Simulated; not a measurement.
# Response to strain in Si

The parent structure is Si in the diamond structure (space group Fd-3m, No. 227; a = 5.4338 Å). Axes: x, y, z lie along the cube axes.

Strains are applied to the cell and any free atomic positions relax.

Computed with PBEsol/PAW, scalar-relativistic without spin-orbit coupling.

Notes on the quantities. energy relative to the base: free energy F.

```csv
uniaxial strain ε_zz (%),energy relative to the base (meV/atom)
0,0.0
0.5,0.2
1,1.0
1.5,2.2
2,3.9
2.5,?
3,8.7
```

Question: Fit ΔE = Aε² + Bε³ (ε in %) to the rows shown and predict the withheld row.

Answer: Least squares on the printed values gives A = 0.991 and B = -0.0081 meV/atom (largest residual 0.0 meV/atom); this predicts 6.1 meV/atom, and the run gives 6.0 meV/atom, in agreement.

No phonon test of stability was made.
